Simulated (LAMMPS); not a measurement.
Consider a symmetric tilt boundary about [001] in Ni (fcc), boundary plane (12 1 0) of one grain on (12 -1 0) of the other (0 K).

Computed with classical force field (static), pair style eam/alloy, file CuNi.eam.alloy; code LAMMPS.

| Item | Result |
|---|---|
| boundary energy (lowest found) | 0.913 J/m² |
| excess volume | 0.15 Å |
| Σ | 145 |
| rotation about the axis | 9.527 ° |
| disorientation (full cubic symmetry) | 9.527 ° |
| largest excess energy of an atom | 0.40 eV |
| lattice constant at 0 K | 3.520 Å |
| cost | around 20 core-minutes (rough) |

Potential: file CuNi.eam.alloy of the LAMMPS distribution; its header cites Onat and Durukanoglu, J Phys Cond Matt, 26, 035404 (2014).
